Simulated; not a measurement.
```yaml
crystal:
  lattice:
    - [2.81729, 1.62656, 2.30830]
    - [-2.81729, 1.62656, 2.30830]
    - [0.00000, -3.25312, 2.30830]
  atoms:
    - { symbol: Ba, position: [0.00038, 0.00038, 0.00038] }
    - { symbol: Ti, position: [0.51143, 0.51143, 0.51143] }
    - { symbol: O, position: [0.48852, 0.98222, 0.48852] }
    - { symbol: O, position: [0.48852, 0.48852, 0.98222] }
    - { symbol: O, position: [0.98222, 0.48852, 0.48852] }
```

Level of theory: PBEsol with spin-orbit coupling, rigid bands (plane waves, PAW). How the cell was made: cell and atoms relaxed with PBEsol.

**Question.** Predict the hole conductivity mass (n e² τ/σ) at 300 K, by direction if it differs.

**Answer.** 2.0 (x), 2.0 (y), 1.98 (z) mₑ.

**Question.** What conductivity effective mass do dilute electrons have at 300 K?

**Answer.** 1.43 (x), 1.43 (y), 1.13 (z) mₑ.

**Question.** And the band gap?

**Answer.** 2.31 eV at this level; semilocal functionals usually fall short of the measured gap.

Rigid bands, one relaxation time for all states, no polarons.

BaTiO3 (R3m) is not the form stable at room temperature and pressure; it is a metastable, high-pressure, high- or low-temperature or hypothetical form.
